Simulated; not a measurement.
Consider the following.

```xyz
2
Lattice="0.0000 2.3898 2.3898 2.3898 0.0000 2.3898 2.3898 2.3898 0.0000" Properties=species:S:1:pos:R:3 pbc="T T T"
B      0.0000     0.0000     0.0000
As     1.1949     1.1949     1.1949
```

No spin polarisation.

All numbers come from LDA (plane waves to 420 eV, PAW, scalar-relativistic without spin-orbit coupling). Γ-centred 12×12×12 mesh, Fermi–Dirac width 0.05 eV.

Problem. Predict the hole mass, band gap, width of the top valence band and space group.

Solution. Hole mass (degenerate bands, along [100]): 0.22, 0.23, 0.23 mₑ (at Γ)
Band gap: 1.13 eV
Width of the top valence band: 5.19 eV
Space group: F-43m (No. 216)

The cells carry an imposed strain or load. Masses are band curvatures over ±0.01 Å⁻¹ around the edge. No phonon test of stability was made. The cell was made from BAs in the zinc blende structure (space group F-43m, No. 216) by this change: isotropic strain +1.00 %.

The program is a first-principles code.
